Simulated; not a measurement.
Starting structure for S on the 1x1 (0001) surface of hexagonal WC (cut with top plane W), one in a 2x2 cell, started at the site 'bridge W-W (span 2.9 Å)'.

```yaml
crystal:
  lattice:
    - [5.84411, 0.00000, 0.00000]
    - [-2.92206, 5.06115, 0.00000]
    - [0.00000, 0.00000, 28.00000]
  atoms:
    - { symbol: W, position: [0.00000, 0.00000, 0.34912] }
    - { symbol: W, position: [0.00000, 0.50000, 0.34912] }
    - { symbol: W, position: [0.50000, 0.00000, 0.34912] }
    - { symbol: W, position: [0.50000, 0.50000, 0.34912] }
    - { symbol: C, position: [0.33333, 0.16667, 0.39763] }
    - { symbol: C, position: [0.33333, 0.66667, 0.39763] }
    - { symbol: C, position: [0.83333, 0.16667, 0.39763] }
    - { symbol: C, position: [0.83333, 0.66667, 0.39763] }
    - { symbol: W, position: [0.00000, 0.00000, 0.44911] }
    - { symbol: W, position: [0.00000, 0.50000, 0.44911] }
    - { symbol: W, position: [0.50000, 0.00000, 0.44911] }
    - { symbol: W, position: [0.50000, 0.50000, 0.44911] }
    - { symbol: C, position: [0.33333, 0.16667, 0.50000] }
    - { symbol: C, position: [0.33333, 0.66667, 0.50000] }
    - { symbol: C, position: [0.83333, 0.16667, 0.50000] }
    - { symbol: C, position: [0.83333, 0.66667, 0.50000] }
    - { symbol: W, position: [0.00000, 0.00000, 0.55089] }
    - { symbol: W, position: [0.00000, 0.50000, 0.55089] }
    - { symbol: W, position: [0.50000, 0.00000, 0.55089] }
    - { symbol: W, position: [0.50000, 0.50000, 0.55089] }
    - { symbol: C, position: [0.33333, 0.16667, 0.60237] }
    - { symbol: C, position: [0.33333, 0.66667, 0.60237] }
    - { symbol: C, position: [0.83333, 0.16667, 0.60237] }
    - { symbol: C, position: [0.83333, 0.66667, 0.60237] }
    - { symbol: W, position: [0.00000, 0.00000, 0.65088] }
    - { symbol: W, position: [0.00000, 0.50000, 0.65088] }
    - { symbol: W, position: [0.50000, 0.00000, 0.65088] }
    - { symbol: W, position: [0.50000, 0.50000, 0.65088] }
    - { symbol: S, position: [0.50000, 0.25000, 0.73374] }
```

All values below come from PBE (plane waves to 420 eV, PAW).

Model: 29-atom slab, 8.4 Å thick at the start under the adsorbate (thin: gaps and levels are the slab's own), 6x6x1 mesh, Fermi-Dirac 0.1 eV, dipole correction, 12 atoms held, the rest relaxed; held to the start's symmetry, so lower structures may exist; no spin, no spin-orbit, no U, no dispersion correction. Held atoms (counted from 1): 1, 2, 3, 4, 5, 6, 7, 8, 9, 10, 11, 12.

Q: Which atoms move most when this structure relaxes, how far, and what energy is gained?

A: the energy falls by 2.10 eV. At the end it is bonded to 3 W. In PBE it is, or lies within 0.03 eV of, the lowest of the starts that converged. Moves over a fifth of the largest (Å, atoms counted from 1):

| atom | Δx | Δy | Δz |
|---|---|---|---|
| S29 | -0.73 | -0.42 | -0.60 |

Path of the relaxation:

```
step  E − E_final (eV)  largest force component (eV/Å)
----  ----------------  ------------------------------
1                2.100                           3.859
2                1.228                           2.809
3                0.783                           0.907
4                0.515                           0.987
6                0.071                           0.489
7                0.000                           0.039
8                0.000                           0.040
9                0.000                           0.018
```
